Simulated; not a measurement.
Start from SrTiO$_{3}$ in the cubic perovskite structure (space group Pm-3m, No. 221; a = 3.936 Å). Axes: x, y, z lie along the cube axes.

All numbers come from an electronic-structure code, PBE, PAW, cutoff 420 eV, spin-orbit coupling left out.

Before the change:

```
Quantity                Value
-------------------  --------
Band gap              1.84 eV
Pressure             0.1 kbar
Smallest direct gap   2.20 eV
```

The change: compressive biaxial strain of 3.00 % in the plane normal to [001], as in epitaxy on a mismatched substrate; the out-of-plane cell vector and the atoms relax.

Question: What does the calculation give for the band gap after the change?

Answer: The band gap falls by 0.03 eV, from 1.84 eV to 1.81 eV.

Question: Estimate the effect on the pressure.

Answer: The pressure (mean of the normal stresses, compression positive) rises by 82.6 kbar (0.1 kbar → 82.7 kbar).

Question: How does this affect the smallest direct gap?

Answer: The smallest direct gap increases by 0.01 eV (2.20 eV → 2.21 eV).

Stability against distortions was not tested. All final runs are without spin polarisation. Many cubic perovskites are stable only at high temperature; tilts and polar distortions were not tested.
